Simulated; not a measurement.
A computed series for BAs: response to strain

Consider BAs in the zinc blende structure (space group F-43m, No. 216; a = 4.784 Å).

Strains are applied to the cell and any free atomic positions relax.

Method: r2SCAN (plane waves to 500 eV, PAW, spin-orbit coupling left out).

Candidates:
(a) isotropic strain +1.00 %
(b) isotropic strain +2.00 %
(c) isotropic strain +0.50 %
(d) isotropic strain +3.00 %
(e) isotropic strain +2.50 %

Notes on the quantities. energy relative to the base: free energy F.

Task: Order them by energy relative to the base, highest first.

Result: (d) isotropic strain +3.00 % (+44 meV/atom), (e) isotropic strain +2.50 % (+31 meV/atom), (b) isotropic strain +2.00 % (+20 meV/atom), (a) isotropic strain +1.00 % (+5.2 meV/atom), (c) isotropic strain +0.50 % (+1.3 meV/atom)

Stability against distortions was not tested.

The program is a quantum-chemistry and plane-wave code.
